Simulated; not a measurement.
**Li2Se: stress against strain**

Li2Se (antifluorite, Fm-3m, 18.057 Å³/atom at rest) under an equal strain ε in the (001) plane with the normal axis free, as in a coherent film. PBE in a plane-wave DFT program (PAW, default set), 420 eV, 10×10×10 Γ-centred mesh, Fermi-Dirac smearing 0.05 eV; ions are relaxed within the symmetry of each cell. Stress is positive for a compressed cell.

Here s stands for strain and y for stress xx.

```
strain (%)  stress xx (GPa)
----------  ---------------
-3.00                     ?
-1.50                  1.17
-1.00                  0.77
-0.50                  0.38
0.00                   0.00
0.50                  -0.37
1.00                  -0.73
1.50                  -1.08
```

Fit y of the 7 rows that show it with a straight line. Means: s 0, y 0.020. About the means, the sum of products is -5.2500 and the sum of squares of s is 7.0000; the slope is their ratio. Least squares gives y = 0.020 - 0.7500·s. Residuals (row less fit): 0.025, 0.000, -0.015, -0.020, -0.015, 0.000, 0.025; standard error 0.020 (degrees of freedom: 5). The slope gives the biaxial elastic modulus of this plane = 75 ± 0.8 GPa.

Task: Estimate the missing y (s = -3.00); what did the run itself give?

Result: y = 0.020 - 0.7500 × (-3.0) = 2.270 GPa. The calculation gives 2.45 GPa, 0.180 GPa above the prediction (5.1 % of the range of y in the table). The row lies outside the fitted rows, so this is an extrapolation. From the scatter of the fitted rows alone, a prediction at this place has a standard error of 0.032 GPa, so the miss is 5.6 times that.

One order more, fitted to all 13 runs of the series, follows each within 0.01, so the miss is the next term of a smooth law. Rows are the converged runs of the series near zero and its far end; series whose fitted rows scatter by over a few per cent of the range, as at a crossing or softening among them, aren't shown in this form. Most that stay on the fit to the last digits aren't either.
